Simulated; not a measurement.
Start from MnSi (space group P2_13, No. 198; a = 4.518 Å; ferromagnetic). Axes: x, y, z lie along the cube axes.

Computed with Kohn–Sham DFT with the PBE functional, run with PAW and 420 eV plane waves, no spin-orbit coupling, earlier PAW set.

Base values:

* **Largest site moment**: 0.98 μB
* **Pressure**: 0.0 GPa
* **Magnetic state**: ferromagnetic

Modification: uniaxial strain ε_zz = +0.24 %, all other strain components held at zero; the atoms relax in the strained cell.

Problem. What does the calculation give for the largest site moment after the change?

Solution. The largest site moment remains 0.98 μB.

Problem. What does the calculation give for the pressure after the change?

Solution. The pressure (mean of the normal stresses, compression positive) goes from zero to -0.5 GPa.

Problem. How does this affect the magnetic state?

Solution. The magnetic state is still ferromagnetic.

Other magnetic orders, which the real material may have, were not ruled out. Whether these cells are dynamically stable was not tested.
